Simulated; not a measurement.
Defect migration in CaBr2 (P4_2/mnm): Br vacancy, charge state +1. The step: one Br atom jumps into the vacancy from a nearby Br site; the atom moves 3.83 Å along (-0.46, -0.09, -0.48) of the unit cell; the moving atom starts with neighbours Ca at 2.90, Ca at 2.95, Ca at 2.97 Å and ends with Ca at 2.88, Ca at 2.94, Ca at 3.00 Å. A PBE band (plane-wave PAW, the Γ point alone, 48 host sites, 33 SCF runs with any check of the saddle's order, static, no finite-size correction) gives a forward barrier of 0.32 eV. The saddle point's order was not checked. The charge state is imposed; whether it is stable for some Fermi level was not computed. Forms of the defect that were not tried may lie lower.

Single points at the band's start and saddle point can refine it. Rough cost of one point, in units of the band's mean SCF on the same machine:

| Level | Cost of one point |
|---|---|
| PBE, a 2×2×2 k-point mesh shifted by half a step | about 8 |
| r2SCAN at 500 eV, the Γ point alone | about 4 |
| HSE06, Γ point alone | about 10 |

**Question.** Which of these move the barrier by more than 0.1 eV, and how far does each move it?

**Answer.** Not one does. PBE, a 2×2×2 k-point mesh shifted by half a step: +0.05 eV; r2SCAN at 500 eV, the Γ point alone: +0.06 eV; HSE06, Γ point alone: +0.03 eV. Each functional is compared with PBE at the same k-points.

The program is a first-principles code.
